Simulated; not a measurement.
Band offset of MgO/Mg0.875Cd0.125O (001) on MgO by the potential line-up, from a (001) superlattice of 6 layers of MgO and 6 of Mg0.875Cd0.125O (both in the rock salt type), in-plane lattice that of MgO; the cell holds Mg45O48Cd3 (the alloy is one fixed pattern in a 16-atom cell, repeated, and so ordered). Offsets are the edge of Mg0.875Cd0.125O less that of MgO.

Methods: PBE (plane waves to 420 eV, PAW); HSE06 (plane waves to 420 eV, PAW). Geometries and values that name no level are of the first. No spin–orbit coupling; PBE gaps are too small against experiment. Its k-point mesh 4×4×1, Fermi–Dirac width 0.01 eV. HSE06 ran on meshes of its own (7×7×5, 3×3×4); its edges and gaps are taken over the mesh and over extra points off it, mostly where PBE has its edges.

```tsv
quantity (eV)	MgO	Mg0.875Cd0.125O
valence edge over the bulk's mean potential (HSE06)	3.639	4.450
conduction edge over the same (HSE06)	9.813	8.688
```

In the superlattice the mean electrostatic potential energy in Mg0.875Cd0.125O lies +0.216 eV against that in MgO (PBE).

Question: Work out the offsets and the type of alignment.

Answer: Valence: 4.450 − (3.639) + (+0.216) = +1.03 eV. Conduction: 8.688 − (9.813) + (+0.216) = -0.91 eV. The junction is type I (straddling).
